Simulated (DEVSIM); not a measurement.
Structure: Schottky contact on p-type InP, at 300 K.

```tsv
layer (left to right)	material	thickness (μm)	Na (cm⁻³)	τn (s)	τp (s)
1	InP	7.70	1.5e15	5.5e-9	5.5e-9
2	InP	22.0	1.8e18	5.5e-9	5.5e-9
```

Left contact: Schottky, work function 4.834 eV, emission velocity 5.4e6 cm/s. Right contact: ohmic. Voltage is applied to the left contact. Recombination: SRH at mid-gap, Auger. Mobility is μmin + (μ − μmin)/(1 + (N/Nref)^α).

This is a model device: material constants are rounded textbook-type values typed into the input, and sizes, dopings and lifetimes were drawn at random. Values at 300 K; Nc and Nv go as T^1.5, mobilities as T to minus their exponent, the gap by Varshni's rule with the affinity fixed.

```csv
parameter,InP
gap (eV),1.344
affinity (eV),4.38
permittivity,12.5
Nc (cm⁻³),5.7e17
Nv (cm⁻³),1.1e19
μn (cm²/Vs),5200
μp (cm²/Vs),170
"μn,min",400
"μp,min",10
"Nref,n",3e17
"Nref,p",4.9e17
αn,0.47
αp,0.62
T exponent of μn,2
T exponent of μp,2
Cn (cm⁶/s),9e-31
Cp (cm⁶/s),9e-31
Varshni α (eV/K),0.000363
Varshni β (K),162
```

Model (solved in DEVSIM): 1D drift-diffusion, Boltzmann statistics, complete ionisation; no tunnelling, impact ionisation, image-force lowering or self-heating. Metal contacts follow the ideal Schottky-Mott rule: no Fermi-level pinning, no interface dipoles.

Base results: potential step across the device at zero bias (V) 0.843; dark forward voltage at 1 A/cm² (V) 0.543.

Q: What follows from this one change: doping Na of layer 1 1.5e+15 → 1.5e+16 cm^-3?

A: potential step across the device at zero bias little changed (0.843 V); dark forward voltage at 1 A/cm² 0.543 → 0.498 V.

Q: What follows from this one change: metal work function 4.834 → 4.934 eV?

A: potential step across the device at zero bias 0.843 → 0.743 V; dark forward voltage at 1 A/cm² 0.543 → 0.443 V.

Q: What follows from this one change: thickness of layer 1 7.7 → 2.7 μm?

A: potential step across the device at zero bias little changed (0.843 V); dark forward voltage at 1 A/cm² 0.543 → 0.531 V.
